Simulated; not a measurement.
Base system: CaTiO3 in the cubic perovskite structure (space group Pm-3m, No. 221; a = 3.852 Å; a model cell). Axes: x, y, z lie along the cube axes.

Calculations: r2SCAN (PAW, no SOC).

Perturbation: every lattice vector is stretched by 1.42 %; the atoms relax in the strained cell.

**Question.** Predict the stress tensor and what it implies for the stiffness.

**Answer.** Stress of the strained cell less that of the base (GPa, compression positive):
```
  -7.52    0.00    0.00
   0.00   -7.52    0.00
   0.00    0.00   -7.52
```

Then B = −ΔP/(ΔV/V₀) with ΔV/V₀ = 0.0432 gives secant stiffness values (nonlinear terms included at this strain): B ≈ 174 GPa.

As a check, the harmonic strain energy −½ V₀ Δσ:ε is 11 meV/atom; the computed energy rise is 12 meV/atom.

No phonon test of stability was made. The final runs are not spin-polarised. Many cubic perovskites are stable only at high temperature; tilts and polar distortions were not tested.
